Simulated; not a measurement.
**(AlAs)15/(InAs)3 zinc blende (001) superlattice on AlAs**

A (001) superlattice of 15 double layers of AlAs and 3 of InAs (both in the zinc blende type), in-plane lattice that of AlAs; the cell holds Al15As18In3.

Computed with PBE (plane waves to 420 eV, PAW). Scalar-relativistic, without spin–orbit coupling; PBE gaps are too small against experiment. Its k-point mesh 8×8×1, Fermi–Dirac width 0.01 eV.

| Item | Result |
|---|---|
| period | 52.91 Å |
| in-plane lattice vector | 4.051 Å |
| strain of bulk InAs held on this lattice, in plane and along the normal | -7.40 %, then +7.54 % |
| PBE gap of the superlattice over the mesh and listed points off it | 0.70 eV |

```yaml
crystal:
  lattice:
    - [4.05122, 0.00000, 0.00000]
    - [0.00000, 4.05122, 0.00000]
    - [0.00000, 0.00000, 52.91072]
  atoms:
    - { symbol: Al, position: [0.00000, 0.00000, 0.00131] }
    - { symbol: As, position: [0.50000, 0.00000, 0.02841] }
    - { symbol: Al, position: [0.50000, 0.50000, 0.05549] }
    - { symbol: As, position: [0.00000, 0.50000, 0.08255] }
    - { symbol: Al, position: [0.00000, 0.00000, 0.10960] }
    - { symbol: As, position: [0.50000, 0.00000, 0.13666] }
    - { symbol: Al, position: [0.50000, 0.50000, 0.16371] }
    - { symbol: As, position: [0.00000, 0.50000, 0.19077] }
    - { symbol: Al, position: [0.00000, 0.00000, 0.21783] }
    - { symbol: As, position: [0.50000, 0.00000, 0.24490] }
    - { symbol: Al, position: [0.50000, 0.50000, 0.27196] }
    - { symbol: As, position: [0.00000, 0.50000, 0.29903] }
    - { symbol: Al, position: [0.00000, 0.00000, 0.32610] }
    - { symbol: As, position: [0.50000, 0.00000, 0.35317] }
    - { symbol: Al, position: [0.50000, 0.50000, 0.38024] }
    - { symbol: As, position: [0.00000, 0.50000, 0.40731] }
    - { symbol: Al, position: [0.00000, 0.00000, 0.43438] }
    - { symbol: As, position: [0.50000, 0.00000, 0.46145] }
    - { symbol: Al, position: [0.50000, 0.50000, 0.48852] }
    - { symbol: As, position: [0.00000, 0.50000, 0.51558] }
    - { symbol: Al, position: [0.00000, 0.00000, 0.54265] }
    - { symbol: As, position: [0.50000, 0.00000, 0.56971] }
    - { symbol: Al, position: [0.50000, 0.50000, 0.59677] }
    - { symbol: As, position: [0.00000, 0.50000, 0.62382] }
    - { symbol: Al, position: [0.00000, 0.00000, 0.65088] }
    - { symbol: As, position: [0.50000, 0.00000, 0.67793] }
    - { symbol: Al, position: [0.50000, 0.50000, 0.70499] }
    - { symbol: As, position: [0.00000, 0.50000, 0.73207] }
    - { symbol: Al, position: [0.00000, 0.00000, 0.75917] }
    - { symbol: As, position: [0.50000, 0.00000, 0.78583] }
    - { symbol: In, position: [0.50000, 0.50000, 0.81749] }
    - { symbol: As, position: [0.00000, 0.50000, 0.84885] }
    - { symbol: In, position: [0.00000, 0.00000, 0.88024] }
    - { symbol: As, position: [0.50000, 0.00000, 0.91163] }
    - { symbol: In, position: [0.50000, 0.50000, 0.94299] }
    - { symbol: As, position: [0.00000, 0.50000, 0.97465] }
```
